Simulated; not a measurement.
```xyz
32
Lattice="-4.1205 4.1347 4.1504 4.1233 -4.1044 4.1228 4.1371 4.1211 -4.1200" Properties=species:S:1:pos:R:3 pbc="T T T"
Al     4.1140     2.0522    -2.0542
Al     4.1549    -0.0031    -0.0096
Al     4.1416    -2.0494     2.0303
Al     2.0599     4.1005    -2.0413
Al    -0.0260    -0.0682    -0.0394
Ti     2.0043     2.0140     0.0995
Ti     2.0307     0.0480     2.0491
Al     4.1560     2.0860     2.0787
Ti     2.1144    -2.0032     4.1408
Al     0.0311     4.1956     0.0078
Ti     0.0355     2.0365     1.9865
Al     2.0773     4.1605     2.0901
Al    -0.0306     0.0179     4.1648
Al     2.0650     2.0920     4.1690
Al    -2.0559     4.1503     2.0884
Al    -2.0472     2.0674     4.1397
N      2.0666     0.0747     4.1989
N     -2.1151     2.0644     2.1291
N      2.0688     4.1700     0.0197
N      0.0078     2.0766     4.1892
N      2.1589     2.1577     2.1840
N      0.0056     0.0269     6.2050
N      0.0188     6.1932     0.0326
N      2.0675    -0.0588    -0.0628
N      0.0112     4.1745     2.0774
N      2.0503    -2.1020     2.0076
N      6.1971    -0.0182     0.0148
N     -0.0016     2.0647    -0.0997
N      2.0733     2.0597    -2.1017
N     -0.0637    -0.0522     2.0689
N      4.1350     2.0701     0.0071
N      4.1727     0.0180     2.0676
```

These are PBE (plane waves to 420 eV, PAW) values and carry that method's errors. Spin–orbit coupling is left out; the runs are not spin-polarised. Its k-point mesh 4×4×4, Fermi–Dirac width 0.05 eV.

Task: From the relaxed alloy cell above, work out the composition and order, the volume per atom and the bond lengths.

Result: A 32-atom cell of (Al,Ti)N started in the rock salt structure, site fractions Al 0.750, Ti 0.250, short-range order -0.06 in the first shell of the mixed sites (0 is random, a negative value favours unlike neighbours), space group P1 at the end.
| Property | Value |
|---|---|
| volume per atom | 8.82 Å³ |
| Al–N bonds | 2.050 Å on average, from 1.988 to 2.134 (72) |
| N–Ti bonds | 2.119 Å on average, from 2.011 to 2.203 (24) |
| structure type | still rock salt, slightly distorted: each metal atom keeps six N neighbours |
